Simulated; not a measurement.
Point defect Ta on the B site in zinc-blende BN

Calculation: PBE, PAW (plane waves to 420 eV). Cell: 64 sites, 2×2×2 repeats of a cell of 8 atoms; final energies on a 2×2×2 shifted mesh. Site at the start: the B site. Energies of charged states are corrected for periodic images (point charge plus alignment at distant sites). Dielectric constants: PBE linear response of the host. Host gap at this level: 4.46 eV. Finite-size and sampling errors can reach tenths of an eV here. PBE underestimates the host's gap, which shifts levels and can delocalise carriers. Spin–orbit coupling is left out, which matters for these heavy elements. Each state is the lowest found from its start. Two spin states are compared only for the neutral charge; at the others, 0.00 in the last column marks the only state listed.

Formation energies E_f are given with the Fermi level at the valence-band maximum. Chemical conditions: B-rich (Δμ(B) = 0.00 eV, Δμ(Ta) = -0.19 eV, bounded by Ta2N (P-31m); only phases computed here count, gases as isolated molecules at 0 K); N-rich (Δμ(B) = -2.35 eV, Δμ(Ta) = -2.77 eV, bounded by Ta3N5 (Cmcm); only phases computed here count, gases as isolated molecules at 0 K). Reference phases: B: alpha boron, Ta: bcc Ta. Tantalum borides such as TaB2 weren't among the competing phases. They are stable and would lower Δμ(Ta) under B-rich conditions, so the B-rich E_f is too low, and its order against the N-rich one can't be relied on.

Charges with a result: +2, +1, 0, −1. Others weren't obtained, and one of them could lie lower, also by skipping a charge.

```csv
charge,moment (μB),largest move off a lattice site (Å),image correction with alignment (eV),"E_f, B-rich (eV)","E_f, N-rich (eV)",above the lowest spin state (eV)
+2†,not spin-polarised,0.29,3.06,–,–,0.00
+1†,1.0,0.32,1.16,–,–,0.00
0,2.0,0.34,0.00,12.18,12.40,0.00
0,not spin-polarised,0.42,0.00,12.59,12.81,0.41
−1*,1.0,0.43,–,–,–,0.00
```

* At this level the carrier isn't localised at the defect: at charge −1 electrons occupy the conduction band. Such a state is shallow or no state of the defect, and this cell gives it no level.

† Not settled in this cell, so no level is given: charge +2: a large or scattered potential alignment, an image correction of 3.1 eV; charge +1: a large or scattered potential alignment.

Flagged in the runs: a doubtful potential alignment, a strain field that reaches the edge of the cell.
